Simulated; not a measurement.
Energy of hypothetical CdCl2-type SnSe2 (space group No. 166) less that of 1T (CdI2-type) SnSe2, by level of theory

No measured value is used here.

```json
[
 {"level (code)": "PBE", "value (meV/atom)": "(withheld)"},
 {"level (code)": "PBEsol", "value (meV/atom)": "9"},
 {"level (code)": "PBE-D3(BJ)", "value (meV/atom)": "13"}
]
```

Q: Complete the blanks.

A: 
- PBE, value (meV/atom): 1

Each level is taken at its own relaxed cell. The program's density-functional and Hartree–Fock values are scalar-relativistic unless marked +SOC, with PAW data made under PBE.
